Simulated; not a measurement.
Input:

End structure of the (113) surface of silicon, 1 pair of surface atoms bonded, Ge on one of 4 surface atoms, Cl on every dangling bond (bottom of the slab: built like the top, H on every dangling bond, free):

```
CELL_PARAMETERS angstrom
      7.73575     0.00000     0.00000
      1.93394     6.41414     0.00000
      0.00000     0.00000    33.00000
ATOMIC_POSITIONS crystal
  Si 0.08928 0.01012 0.28910
  Si 0.40356 0.00505 0.28856
  Si 0.40150 0.35618 0.29783
  Si 0.91902 0.36292 0.29827
  Si 0.13518 0.46780 0.33644
  Si 0.63761 0.44352 0.33300
  Si 0.53915 0.81022 0.34618
  Si 0.05032 0.82745 0.34825
  Si 0.27615 0.90727 0.38720
  Si 0.76881 0.91104 0.38248
  Si 0.68052 0.27252 0.39650
  Si 0.18308 0.27386 0.39775
  Si 0.41045 0.36449 0.43488
  Si 0.90782 0.36310 0.43442
  Si 0.81724 0.72888 0.44590
  Si 0.31897 0.72571 0.44858
  Si 0.54545 0.81818 0.48466
  Si 0.04545 0.81818 0.48466
  Si 0.95455 0.18182 0.49715
  Si 0.45455 0.18182 0.49715
  Si 0.68275 0.27141 0.53590
  Si 0.18138 0.27281 0.53381
  Si 0.08972 0.63483 0.54675
  Si 0.59197 0.63735 0.54699
  Si 0.81855 0.72950 0.58439
  Si 0.31695 0.72705 0.58361
  Si 0.22370 0.09161 0.59584
  Si 0.73167 0.08910 0.59934
  Si 0.95744 0.19299 0.63640
  Si 0.45251 0.17148 0.63412
  Si 0.36835 0.52965 0.64430
  Si 0.85525 0.55806 0.64737
  Ge 0.09333 0.65390 0.68202
  Si 0.57798 0.64175 0.68255
  Si 0.41152 0.99222 0.69348
  Si 0.09522 0.00625 0.69473
  H  0.04234 0.91592 0.25082
  H  0.49122 0.91441 0.24943
  H  0.37187 0.46890 0.25781
  H  0.89192 0.47654 0.25837
  Cl 0.12640 0.51169 0.74238
  Cl 0.62191 0.50944 0.73955
  Cl 0.49427 0.06688 0.74936
  Cl 0.98702 0.07402 0.75177
```

Slab: 44 atoms, 16.9 Å thick at the start with caps and adatoms; k 4x5x1, smearing 0.025 eV, dipole-corrected; 4 atoms held, the rest relaxed; no symmetry held; no spin, no spin-orbit, no U. In PBE it lies 0.15 eV a 1x1 cell over the lowest computed structure of the same composition (1 pair of surface atoms bonded, Ge on one of 4 atoms of the third shell, Cl on every dangling bond).

Question: Predict the highest filled level below the top vacuum level from PBE.

Answer: 6.04 eV

Question: What is the computed gap of the slab on its k-mesh (PBE)?

Answer: 1.01 eV
